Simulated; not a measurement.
Step by step: formation energy of the neutral V_C in WC (rock salt, Fm-3m)

Subject: the formation energy of the neutral V_C in WC (rock salt, Fm-3m). Reaction: 8 WC (rock salt) → cell A + C (graphite).

A: a supercell of 16 sites of WC (rock salt, Fm-3m) with one empty C site amid 6 W; the host is a cell whose start was taken from, or built on, an entry of a structure database, and that this text hasn't matched to a measured one; spin state with PBE: run without spin.

Method: PAW, neutral cells at 0 K with nuclei at rest, on structures from PBE+D3(BJ). The program runs with its PAW set soft_1. Other levels take these structures. The lattices are those relaxed with PBE+D3(BJ), so at other levels the solids can be strained. Space groups of crystals are read within 0.01 Å. Spin-orbit coupling is left out. The cell is small for its defects, so this is an ordered compound on the host's lattice rather than an isolated defect. The value holds for the reservoirs listed; other chemical potentials shift it. Cell A has symmetry Fm-3m within 0.02 Å and got no random move, so less symmetric positions, which may lie lower, weren't tried.

Total energies of the cells in eV, at zero smearing width. They compare only within one column; the weights balance every element.

```csv
cell,atoms,weight,r2SCAN+D4
A: WC:V_C,15,+1,-84947.49881
C (graphite),4,+1/4,-1006.95900
WC (rock salt),16,−1,-85197.02218
```

r2SCAN+D4: (-84947.49881) + 1/4 × (-1006.95900) − (-85197.02218) = -2.216 eV.

The negative sign means that, at this level, full rock-salt WC is unstable against giving up carbon as graphite. It says nothing of ordinary WC, which is hexagonal: the rock-salt form is a high-temperature phase that is short of carbon.
